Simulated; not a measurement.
diamond-type Sn, (110) cell (the substrate's cell is 0.1 % off cubic on its mesh, so the two in-plane strains differ), on its own PBE lattice.

```yaml
crystal:
  lattice:
    - [4.71039, 0.00000, 0.00000]
    - [0.00000, 6.65201, 0.00000]
    - [0.00000, 0.00000, 4.71039]
  atoms:
    - { symbol: Sn, position: [0.00000, 0.00000, 0.00000] }
    - { symbol: Sn, position: [0.50000, 0.25000, 0.00000] }
    - { symbol: Sn, position: [0.50000, 0.50000, 0.50000] }
    - { symbol: Sn, position: [0.00000, 0.75000, 0.50000] }
```

Values marked by level come from PBE (plane waves to 420 eV, PAW); r2SCAN (plane waves to 500 eV, PAW); PBE with spin-orbit coupling (plane waves to 420 eV, PAW); HSE06 (plane waves to 420 eV, PAW). Geometries and values that name no level are of the first. Values not marked SOC have no spin–orbit coupling. Its k-point mesh 7×5×7, Fermi–Dirac width 0.01 eV. HSE06 ran on meshes of its own (4×3×4); its edges and gaps are taken over the mesh and over extra points off it, mostly where PBE has its edges.

All levels ran on one geometry.

```csv
level,mesh,gap (eV),valence edge over the mean potential (eV),conduction edge (eV)
PBE,7×5×7,"closed, bands overlapping by 0.2",–,–
r2SCAN,7×5×7,under 0.05,–,–
HSE06,4×3×4,0.05,–,–
PBE+SOC,7×5×7,"closed, bands overlapping by 0.4",–,–
```
